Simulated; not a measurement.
Consider a 16-atom cell of (Al,Lu)N built on the wurtzite lattice, site fractions Al 0.125, Lu 0.875, short-range order -0.14 among the nearest mixed sites of the first mixed sublattice (0 is random, a negative value favours unlike neighbours), space group Cm at the end. LuN itself takes the rock-salt structure, so this Lu-rich cell is a hypothetical one. It is no longer true wurtzite: a first relaxation with a learned potential has flattened it along c towards the layered hexagonal structure, in which Lu has about five N neighbours instead of four. Its start, after that relaxation:

```yaml
crystal:
  lattice:
    - [-3.84214, 0.00338, -4.75624]
    - [3.84214, 0.00338, -4.75624]
    - [3.84214, -6.63405, 0.00486]
  atoms:
    - { symbol: Lu, position: [0.94439, 0.60009, 0.34430] }
    - { symbol: Lu, position: [0.45282, 0.11745, 0.33536] }
    - { symbol: Lu, position: [0.94686, 0.60854, 0.82728] }
    - { symbol: Lu, position: [0.43582, 0.11959, 0.82728] }
    - { symbol: Lu, position: [0.86582, 0.19273, 0.16425] }
    - { symbol: Lu, position: [0.35698, 0.70157, 0.16425] }
    - { symbol: Al, position: [0.83859, 0.16833, 0.67025] }
    - { symbol: Lu, position: [0.36604, 0.70129, 0.66475] }
    - { symbol: N, position: [0.71400, 0.34333, 0.37067] }
    - { symbol: N, position: [0.19764, 0.86667, 0.33097] }
    - { symbol: N, position: [0.71968, 0.34338, 0.81611] }
    - { symbol: N, position: [0.15949, 0.90357, 0.81611] }
    - { symbol: N, position: [0.11200, 0.44635, 0.16617] }
    - { symbol: N, position: [0.61252, 0.94583, 0.16617] }
    - { symbol: N, position: [0.13731, 0.46906, 0.66825] }
    - { symbol: N, position: [0.62005, 0.95220, 0.66784] }
```

Values marked by level come from PBE (plane waves to 420 eV, PAW); HSE06 (plane waves to 420 eV, PAW). Geometries and values that name no level are of the first. No spin–orbit coupling; PBE gaps are too small against experiment. Its k-point mesh 5×5×4, Fermi–Dirac width 0.01 eV. HSE06 ran on meshes of its own (3×3×3); its edges and gaps are taken over the mesh and over extra points off it, mostly where PBE has its edges.

Predict the alloy's volume, bond lengths and gap.


```
Item                                                                                             Value
--------------------------------------------------------  --------------------------------------------
volume per atom                                                                               15.25 Å³
Lu–N bonds (within 1.22 times the sum of covalent radii)  2.306 Å on average, from 2.166 to 2.587 (35)
Al–N bonds (within 1.22 times the sum of covalent radii)   2.024 Å on average, from 1.997 to 2.053 (4)
PBE gap over the mesh and high-symmetry lines                                                  1.01 eV
HSE06 gap (3×3×3 mesh)                                                                         2.07 eV
```
